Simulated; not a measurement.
# GaN, response to strain

The parent structure is GaN in the wurtzite structure (space group P6_3mc, No. 186; a = 3.218 Å, c = 5.243 Å). Axes: x lies along a and z along c of the hexagonal cell.

Strains are applied to the cell and any free atomic positions relax.

Calculations: PBE, scalar-relativistic without spin-orbit coupling.

Notes on the quantities. energy relative to the base: free energy F; pressure: mean of the normal stresses, compression positive.

```csv
case,energy relative to the base,band gap,pressure
base,0 meV/atom,1.71 eV,0.00 GPa
tensor shear ε_xz = +0.67 %,+0.6 meV/atom,1.69 eV,0.01 GPa
tensor shear ε_xz = +2.00 %,+5.3 meV/atom,1.61 eV,0.02 GPa
tensor shear ε_xz = +1.00 %,+1.3 meV/atom,1.67 eV,0.01 GPa
tensor shear ε_xz = +1.33 %,?,?,0.01 GPa
tensor shear ε_xz = +0.33 %,+0.2 meV/atom,1.70 eV,0.00 GPa
tensor shear ε_xz = +1.67 %,+3.7 meV/atom,1.63 eV,0.02 GPa
```

### Question
What belongs in the blanks?

### Answer

- tensor shear ε_xz = +1.33 %, energy relative to the base: +2.3 meV/atom
- tensor shear ε_xz = +1.33 %, band gap: 1.65 eV

No phonon test of stability was made.
